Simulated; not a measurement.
**MoTe2 with two functionals, strain tensor (xx, yy, zz, yz, xz, xy) = (−1.35, −0.07, +0.17, +0.32, −0.11, −0.92) %**

The reference is MoTe2 in the 2H-MoS2 type structure (space group P6_3/mmc, No. 194; a = 3.497 Å, c = 13.697 Å; layered, stacked along the Cartesian z axis). Axes: x lies along a and z along c of the hexagonal cell.

(Cell as relaxed with PBE-D3(BJ).)

Levels (PAW, earlier PAW set): PBE-D3(BJ) (420 eV, no SOC); r2SCAN+rVV10 (500 eV, scalar-relativistic without spin-orbit coupling).

Each level relaxes its own structure.

```csv
base,PBE-D3(BJ),r2SCAN+rVV10
volume per atom,24.17 Å³,25.68 Å³
lattice parameter a,3.497 Å,3.542 Å
band gap,0.60 eV,0.87 eV
```

Modification: strain tensor (xx, yy, zz, yz, xz, xy) = (−1.35, −0.07, +0.17, +0.32, −0.11, −0.92) %, atoms relaxed at fixed cell.

| quantity | PBE-D3(BJ) | r2SCAN+rVV10 |
|---|---|---|
| pressure (mean of the normal stresses, compression positive) | 0.86 GPa | ? |
| shortest interatomic distance | 2.703 Å | ? |
| energy relative to the base (free energy F) | +3.4 meV/atom | ? |
| largest internal atomic displacement | 0.017 Å | ? |

Q: What does r2SCAN+rVV10 give?

A: 
- pressure (mean of the normal stresses, compression positive), r2SCAN+rVV10: 0.85 GPa
- shortest interatomic distance, r2SCAN+rVV10: 2.706 Å
- energy relative to the base (free energy F), r2SCAN+rVV10: +3.4 meV/atom
- largest internal atomic displacement, r2SCAN+rVV10: 0.019 Å

PBE-D3(BJ)'s shortest interatomic distance lies 0.003 Å below r2SCAN+rVV10's (0.1 %); the two agree on the energy relative to the base. Neither level is exact; r2SCAN+rVV10 is the comparison here, not a measurement.

Spin-orbit coupling, missing from the scalar runs, can matter with Te. Stability against distortions was not tested. The program warned that a D3 coordination switch lies within reach, so dispersion energies are less smooth here.
